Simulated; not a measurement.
System: rock-salt LaN. Method: r²SCAN-D4 (plane waves, PAW).

Run with plane-wave cutoff 560 eV, 12×12×12 k mesh, Fermi–Dirac smearing 0.01 eV, scalar-relativistic PAW data made under PBE.

Cell (relaxed at this level):

Space group Fm-3m (No. 225); a = b = c = 5.291 Å, α = β = γ = 90.00°

| atom | site | symmetry | x | y | z |
|---|---|---|---|---|---|
| La | 4a | m-3m | 0.0000 | 0.0000 | 0.0000 |
| N | 4b | m-3m | 0.5000 | 0.5000 | 0.5000 |
(The calculation used a cell of 2 atoms; values per cell refer to that cell.)

### Question
Estimate the bulk modulus B0, band gap and direct gap at Γ that the calculation returns.

### Answer

- bulk modulus B0 = 133 GPa
- band gap = 0.16 eV
- direct gap at Γ = 3.55 eV

Spin–orbit coupling is not included; it can close the smallest gap of 0.16 eV.

Computed values are for the static lattice.

Cost on a shared machine: about 60 core-seconds (a rough figure).

The program is an electronic-structure code.
